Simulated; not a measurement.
Bond-angle distributions (per cent of the angles at each element, bins of 10°) of a relaxed model of amorphous Zr30O60 at 5.43 g/cm³. Calculation: PBE, scalar-relativistic without spin-orbit coupling (plane waves to 420 eV, PAW).

A CHGNet melt-quench gave the starting glass, which DFT then relaxed. O atoms were pushed apart under 1.9 Å during the dynamics, to hinder bonds among them. The hot cell started wider than the set density and was brought back towards it in steps. It is the lowest in DFT energy of 4 quenches. It is a model cell: composition and starting density were chosen by hand, and all elements were melted together. No dispersion term was used. A short ab initio anneal came between quench and relaxation. Its density started from a set value of 5.26 and ended at 5.43 g/cm³. The quench (nominally 240 K/ps over its main leg) was far faster than any real one, so the model tends to hold more defects than a real film. A cell of this size samples the disorder only roughly. Volume and shape were free in the relaxation.

Cut-offs for bonds: Zr-Zr 3.41 Å, Zr-O 2.62 Å, O-O 1.58 Å. Two cations that share two anions don't count as bonded, nor two that share one unless they lie closer than Zr-Zr 3.32 Å.

| angle (°) | at Zr | at O |
|---|---|---|
| 50-60 | 0 | 0 |
| 60-70 | 6 | 0 |
| 70-80 | 27 | 0 |
| 80-90 | 17 | 3 |
| 90-100 | 8 | 19 |
| 100-110 | 5 | 34 |
| 110-120 | 6 | 17 |
| 120-130 | 8 | 10 |
| 130-140 | 8 | 9 |
| 140-150 | 7 | 8 |
| 150-160 | 5 | 0 |
| 160-170 | 2 | 0 |
| 170-180 | 0 | 0 |

They go with these counts of neighbours within the cut-offs, cation contacts included: Zr mean 6.6, most often 7; O mean 3.3, most often 3.
